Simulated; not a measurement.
Consider GaN in the zinc blende structure (space group F-43m, No. 216; a = 4.549 Å). Axes: x, y, z lie along the cube axes.

Level of theory: plane-wave PAW DFT at the PBE level (unnamed code 420 eV), no spin-orbit coupling.

Base values:

The smallest direct gap comes out as 1.54 eV and the band gap is 1.54 eV. The shortest interatomic distance is 1.970 Å.

The change: a free-standing slab of 1 layer (2 atoms, 2 a layer) is cut normal to [110], with 15 Å of vacuum and the in-plane cell held at bulk.

Task: What does the calculation give for the smallest direct gap, band gap, gap character and shortest interatomic distance after the change?

Result: The smallest direct gap grows by 0.41 eV, from 1.54 eV to 1.95 eV; the band gap hardly moves (1.54 eV against 1.55 eV); the gap character amounts to indirect, U → Γ; the shortest interatomic distance falls by 0.2464 Å to 1.723 Å.

No phonon test of stability was made. This is not the structure that GaN has at room temperature and ambient pressure. k-point labels follow each cell's own Brillouin zone.
